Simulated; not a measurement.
Sensitivity of a calculation on a sheet of ZrS₂ (3 atoms in the cell) to its settings

```
CELL_PARAMETERS angstrom
      3.57497     0.00000     0.00000
     -1.78748     3.09601     0.00000
      0.00000     0.00000    16.94733
ATOMIC_POSITIONS crystal
  Zr 0.00000 0.00000 0.50000
  S  0.33333 0.66667 0.58696
  S  0.66667 0.33333 0.41304
```

Base run A: LDA (PW92), PAW files made with PBE, self-consistent single point.

Its settings: basis.ecutwfc = 420 eV; kpoints.mp_grid.grid = 11 11 1; hamiltonian.xc = lda; hamiltonian.pseudopotentials = {kind: paw} (the program's default PAW files); scf.occupations.method = fermi_dirac; scf.occupations.width = 0.1 eV.

The starting cell was generated: these elements placed on a structure prototype, without a prior relaxation; it need not be a known phase or ordering of this composition. Its lattice was rescaled in the plane by a random factor within 2.5 % of one.

ΔF is the free energy per atom less that of run A. A dash stands where there is no value to compare (another energy zero or no entropy term, no result, no spin, no clean gap, or a mesh too coarse for one). Total energies depend on the potentials, the functional and any Hubbard or dispersion term, so they are compared only between runs that share all of them.

| run | change | ΔF (meV/atom) | largest force (eV/Å) | gap on the mesh (eV) | k-points |
|---|---|---|---|---|---|
| A | base | 0.00 | 0.211 | 0.813 | 16 |
| B | vacuum of 12 angstrom (first run: 14 Å); efield.axis: default → 3; efield.dipole_correction: default → true | 0.01 | 0.211 | 0.813 | 16 |
| C | scf.occupations.width: 0.1 eV → 0.5 eV | -85.1 | 0.019 | – | 16 |
| D | vacuum of 12 angstrom (first run: 14 Å) | 0.01 | 0.211 | 0.813 | 16 |
| E | kpoints.mp_grid.grid: 11 11 1 → 9 9 1; hamiltonian.xc: lda → pbe [PBE] | – | 0.311 | 0.934 | 12 |
| F | scf.convergence.dr2_threshold: default (1e-07 eV) → 1e-08 eV | 0.00 | 0.211 | 0.813 | 16 |
| G | scf.mixing.algorithm: default (the program chose MSR1) → anderson; scf.mixing.beta: default → 0.7 | 0.00 | 0.211 | 0.813 | 16 |
| H | crystal.periodic: default → 1 1 0 | 0.00 | 0.212 | 0.813 | 16 |
| I | scf.mixing.preconditioner: default (the program chose none) → kerker; scf.mixing.q_tf: default → 3 | 0.00 | 0.211 | 0.813 | 16 |

Run C against A: The free energy drops by 85.1 meV/atom and the largest force goes from 0.211 to 0.019 eV/Å.

Run I against A: The free energy hardly moves (within 1 meV/atom), the largest force stays at 0.211 eV/Å and the gap on the mesh stays at 0.813 eV.

Keys are those of the program.
